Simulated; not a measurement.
# A computed series for MgO: carrier doping

Start from MgO in the rock salt structure (space group Fm-3m, No. 225; a = 4.2539 Å).

Carriers are added at fixed cell with a uniform background; the Fermi–Dirac width is that of 300 K.

Level of theory: PBE (plane waves to 420 eV, PAW, no SOC).

Notes on the quantities. Fermi level from band edge: Fermi level relative to the doped band's edge (positive inside the band; to 0.05 eV).

```
variant                   Fermi level from band edge  gap between the host's bands
------------------------  --------------------------  ----------------------------
undoped                                            –                       4.46 eV
electrons 5.0×10^20 cm⁻³                    +0.60 eV                       4.45 eV
electrons 3.0×10^21 cm⁻³                    +1.55 eV                       4.39 eV
electrons 5.0×10^21 cm⁻³                    +2.05 eV                       4.35 eV
electrons 2.0×10^22 cm⁻³                    +3.45 eV                       4.05 eV
holes 5.0×10^20 cm⁻³                        +0.05 eV                       4.48 eV
holes 3.0×10^21 cm⁻³                        +0.15 eV                       4.57 eV
holes 5.0×10^21 cm⁻³                             [?]                           [?]
holes 2.0×10^22 cm⁻³                        +0.40 eV                       5.19 eV
```

Q: Complete the table.

A: 
- holes 5.0×10^21 cm⁻³, Fermi level from band edge: +0.20 eV
- holes 5.0×10^21 cm⁻³, gap between the host's bands: 4.64 eV

Carriers are added with a uniform compensating background; total energy and stress of such cells depend on the potential's zero and are not compared; many-body gap narrowing is missing at this level. All runs are without spin polarisation, so a magnetic state of the holes in the O 2p bands was not tested; nor was stability against distortions. The base started in Pnma and relaxed to Fm-3m at this level.

The program is a first-principles code.
